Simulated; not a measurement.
A structure of hcp Mg (0 0 1) on 3C silicon carbide (1 1 1) (film strained to the substrate, faces as cut) off equilibrium:

```xyz
16
Lattice="3.0971 0.0000 -0.0265 1.5486 2.6822 -0.0032 -1.1326 -1.0173 25.9413" Properties=species:S:1:pos:R:3 pbc="T T T"
C      3.5759     1.4889     0.6570
C      2.0521     2.3698     3.2094
C      2.0576     0.5728     5.7107
C      3.6246     1.4595     8.2211
C      0.5461    -0.3328    10.7755
C      2.0988     0.5639    13.2566
Si     3.5945     1.4783     2.4653
Si     2.0516     2.3630     5.0665
Si     2.0706     0.5676     7.5934
Si     3.6388     1.4570    10.1120
Si     0.5464    -0.3287    12.6511
Si     2.0743     0.5774    15.0768
Mg     3.5685     1.5001    17.3171
Mg     0.3058    -0.2001    20.0335
Mg     3.4875     1.5328    22.6397
Mg     0.8831    -0.4167    25.5587
```

The numbers are results of PBE (plane waves to 420 eV, PAW), not measurements. Scalar-relativistic, without spin–orbit coupling; the runs are not spin-polarised. Its k-point mesh 12×12×1, Fermi–Dirac width 0.05 eV.

Q: What forces act on the atoms (eV/Å, in the order given), and what is the pressure?

A: 
```json
[
 {"atom": "C1", "Fx": "-0.010", "Fy": "0.009", "Fz": "0.224"},
 {"atom": "C2", "Fx": "-0.054", "Fy": "0.005", "Fz": "-1.108"},
 {"atom": "C3", "Fx": "-0.015", "Fy": "0.002", "Fz": "-0.064"},
 {"atom": "C4", "Fx": "-0.007", "Fy": "0.012", "Fz": "0.224"},
 {"atom": "C5", "Fx": "-0.029", "Fy": "0.019", "Fz": "-0.100"},
 {"atom": "C6", "Fx": "-0.028", "Fy": "0.012", "Fz": "-0.722"},
 {"atom": "Si7", "Fx": "0.009", "Fy": "0.000", "Fz": "1.409"},
 {"atom": "Si8", "Fx": "0.047", "Fy": "0.004", "Fz": "0.401"},
 {"atom": "Si9", "Fx": "0.010", "Fy": "-0.001", "Fz": "-0.123"},
 {"atom": "Si10", "Fx": "-0.013", "Fy": "0.001", "Fz": "-0.194"},
 {"atom": "Si11", "Fx": "-0.001", "Fy": "-0.008", "Fz": "-0.473"},
 {"atom": "Si12", "Fx": "0.046", "Fy": "-0.024", "Fz": "1.601"},
 {"atom": "Mg13", "Fx": "-0.008", "Fy": "0.003", "Fz": "-0.136"},
 {"atom": "Mg14", "Fx": "0.067", "Fy": "-0.038", "Fz": "-0.167"},
 {"atom": "Mg15", "Fx": "0.055", "Fy": "-0.034", "Fz": "0.046"},
 {"atom": "Mg16", "Fx": "-0.071", "Fy": "0.038", "Fz": "-0.819"}
]
```

Pressure: 2.22 GPa.
